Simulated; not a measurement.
CeO2, thickness series

Take CeO₂ in the fluorite structure (space group Fm-3m, No. 225; a = 5.438 Å) as the base. Axes: x, y, z lie along the cube axes.

Free-standing slabs (3 atom(s) a layer) normal to [111] with 15 Å of vacuum; in-plane cell held at bulk.

Method: r2SCAN/PAW, no SOC, earlier PAW set.

| variant | gap character | band gap | change of the spacing d12 from its bulk value of 0.785 Å |
|---|---|---|---|
| base | – | 2.16 eV | – |
| 1 layer | indirect, K–Γ (36 % along) → Γ | 2.06 eV | – |
| 2 layers | indirect, K–Γ (57 % along) → Γ | [?] | [?] |
| 3 layers | indirect, k = (0, 0.300, 0) in the run's primitive reciprocal basis → Γ | 2.12 eV | -3.3 % |
| 4 layers | indirect, k = (0, 0.300, 0) in the run's primitive reciprocal basis → Γ | 2.12 eV | -3.4 % |
| 5 layers | indirect, k = (0, 0.300, 0) in the run's primitive reciprocal basis → M | 2.12 eV | -3.4 % |
| 6 layers | indirect, k = (0, 0.300, 0) in the run's primitive reciprocal basis → M | 2.12 eV | -3.4 % |

Task: Fill in the withheld entries from the trend.

Result: 
- 2 layers, band gap: 2.07 eV
- 2 layers, change of the spacing d12 from its bulk value of 0.785 Å: -3.6 %

Whether these cells are dynamically stable was not tested. The starting moment on Ce died away in the base, as expected for Ce⁴⁺ with its empty 4f shell. The band edges are flat (at 6 layers the conduction band at Γ lies within 0.01 eV of that at M), so their k-points depend on the sampling. The final runs are not spin-polarised. Labels are those of the standard path for the cell's own space group.
